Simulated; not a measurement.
Starting geometry of a relaxation of a model of amorphous Ge20S40, as a machine-learned potential (CHGNet) left it. It is a model cell: composition and starting density were chosen by hand, and all elements were melted together.

```yaml
crystal:
  lattice:
    - [11.70086, 0.00000, 0.00000]
    - [0.00000, 11.70086, 0.00000]
    - [0.00000, 0.00000, 11.70086]
  atoms:
    - { symbol: Ge, position: [0.11026, 0.91431, 0.88330] }
    - { symbol: Ge, position: [0.66821, 0.93598, 0.78655] }
    - { symbol: Ge, position: [0.93291, 0.40994, 0.92319] }
    - { symbol: Ge, position: [0.15512, 0.87823, 0.28483] }
    - { symbol: Ge, position: [0.60467, 0.39373, 0.49871] }
    - { symbol: Ge, position: [0.70880, 0.79327, 0.58461] }
    - { symbol: Ge, position: [0.50468, 0.34207, 0.22818] }
    - { symbol: Ge, position: [0.28160, 0.61770, 0.33221] }
    - { symbol: Ge, position: [0.99781, 0.31540, 0.14443] }
    - { symbol: Ge, position: [0.78067, 0.65692, 0.91523] }
    - { symbol: Ge, position: [0.34832, 0.06031, 0.86203] }
    - { symbol: Ge, position: [0.86464, 0.28083, 0.41800] }
    - { symbol: Ge, position: [0.03254, 0.75283, 0.70787] }
    - { symbol: Ge, position: [0.86642, 0.49454, 0.61983] }
    - { symbol: Ge, position: [0.38629, 0.32221, 0.00911] }
    - { symbol: Ge, position: [0.48854, 0.01438, 0.23075] }
    - { symbol: Ge, position: [0.42348, 0.29356, 0.72021] }
    - { symbol: Ge, position: [0.09933, 0.12332, 0.34685] }
    - { symbol: Ge, position: [0.81541, 0.95459, 0.31089] }
    - { symbol: Ge, position: [0.73334, 0.86675, 0.07116] }
    - { symbol: S, position: [0.75047, 0.46533, 0.93090] }
    - { symbol: S, position: [0.97258, 0.22859, 0.97214] }
    - { symbol: S, position: [0.99159, 0.16036, 0.49916] }
    - { symbol: S, position: [0.59213, 0.93173, 0.40699] }
    - { symbol: S, position: [0.56800, 0.28279, 0.05756] }
    - { symbol: S, position: [0.29406, 0.15136, 0.70560] }
    - { symbol: S, position: [0.69856, 0.22816, 0.49996] }
    - { symbol: S, position: [0.01283, 0.49557, 0.07861] }
    - { symbol: S, position: [0.67763, 0.49226, 0.65011] }
    - { symbol: S, position: [0.26576, 0.82960, 0.13422] }
    - { symbol: S, position: [0.23629, 0.00121, 0.40620] }
    - { symbol: S, position: [0.27767, 0.75459, 0.58730] }
    - { symbol: S, position: [0.17554, 0.63086, 0.65973] }
    - { symbol: S, position: [0.14885, 0.28547, 0.26271] }
    - { symbol: S, position: [0.00053, 0.43302, 0.74348] }
    - { symbol: S, position: [0.36017, 0.42245, 0.84766] }
    - { symbol: S, position: [0.35152, 0.44396, 0.15682] }
    - { symbol: S, position: [0.76482, 0.97166, 0.62501] }
    - { symbol: S, position: [0.60919, 0.47323, 0.32389] }
    - { symbol: S, position: [0.05842, 0.93917, 0.69315] }
    - { symbol: S, position: [0.57870, 0.77520, 0.72601] }
    - { symbol: S, position: [0.83873, 0.78511, 0.20533] }
    - { symbol: S, position: [0.93828, 0.45491, 0.44787] }
    - { symbol: S, position: [0.61668, 0.72981, 0.00961] }
    - { symbol: S, position: [0.45589, 0.18783, 0.32769] }
    - { symbol: S, position: [0.39408, 0.75771, 0.23152] }
    - { symbol: S, position: [0.88767, 0.69403, 0.58278] }
    - { symbol: S, position: [0.39295, 0.66425, 0.49518] }
    - { symbol: S, position: [0.10520, 0.71270, 0.35752] }
    - { symbol: S, position: [0.63627, 0.76106, 0.40823] }
    - { symbol: S, position: [0.59338, 0.21737, 0.77009] }
    - { symbol: S, position: [0.30618, 0.87765, 0.86811] }
    - { symbol: S, position: [0.68343, 0.03498, 0.15845] }
    - { symbol: S, position: [0.81416, 0.94079, 0.91311] }
    - { symbol: S, position: [0.41869, 0.37559, 0.54815] }
    - { symbol: S, position: [0.29188, 0.15328, 0.01927] }
    - { symbol: S, position: [0.02009, 0.00315, 0.21156] }
    - { symbol: S, position: [0.82931, 0.27908, 0.23009] }
    - { symbol: S, position: [0.55461, 0.07979, 0.87771] }
    - { symbol: S, position: [0.02390, 0.73147, 0.89867] }
```

The numbers are results of PBE-D3(BJ), scalar-relativistic without spin-orbit coupling (plane waves to 420 eV, PAW), not measurements. Sampling: one k-point at (1/4, 1/4, 1/4); Fermi-Dirac width 0.05 eV; no spin polarisation. The cell may change its volume and shape.

Bonds are counted up to Ge-Ge 2.85 Å, Ge-S 2.62 Å, S-S 2.39 Å.

Question: What does the relaxation do?

Answer: The energy falls by 53 meV/atom in 27 steps, and the largest force component goes from 1.42 to 0.024 eV/Å. The run converged. The volume changes by -0.7 %, to 1590.5 Å³ (the energy change holds a step of up to some meV/atom where a fresh plane-wave basis is taken at the new cell). Stress components of up to 0.0 GPa stay. Mean coordination at one set of cut-offs (metal atoms count anions alone where O, N, F or Cl are present): Ge 3.65 to 3.60, S 2.08 to 2.05.

Question: Which 6 atoms move most, and how (Å, apart from the cell's own change and a common shift)?

Answer: 
```json
[
 {"atom": "S24", "dx": "-0.67", "dy": "0.60", "dz": "0.80"},
 {"atom": "S29", "dx": "0.01", "dy": "0.76", "dz": "-0.75"},
 {"atom": "S54", "dx": "0.21", "dy": "-0.41", "dz": "0.87"},
 {"atom": "S50", "dx": "-0.14", "dy": "0.83", "dz": "0.47"},
 {"atom": "S32", "dx": "0.81", "dy": "-0.27", "dz": "-0.10"},
 {"atom": "S41", "dx": "0.70", "dy": "-0.11", "dz": "0.41"}
]
```
